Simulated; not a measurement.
Consider HgS in the zinc blende structure (space group F-43m, No. 216).

```
CELL_PARAMETERS angstrom
      0.00000     2.93793     2.93793
      2.93793     0.00000     2.93793
      2.93793     2.93793     0.00000
ATOMIC_POSITIONS crystal
  S  0.75000 0.75000 0.75000
  Hg 0.00000 0.00000 0.00000
```

Computed with Kohn–Sham DFT with the PBEsol functional, run with PAW and 420 eV plane waves, scalar-relativistic without spin-orbit coupling.

Before the change:

| Property | Value |
|---|---|
| Volume per atom | 25.36 Å³ |
| Band gap | zero |

It is then changed as follows: cell and atoms relaxed at a pressure of 0.9 GPa.

Question: Estimate the effect on the volume per atom and band gap.

Answer: The volume per atom decreases by 0.36 Å³ to 25.00 Å³; the band gap is still zero.

Both cells were solved on a 10×10×10 k-mesh. Spin-orbit coupling, missing from the scalar runs, can matter with Hg. Load acts through the strain it causes; cell and atoms are relaxed under it. Whether these cells are dynamically stable was not tested. All final runs are without spin polarisation. The zero or small gap of HgS can change with the level of theory.
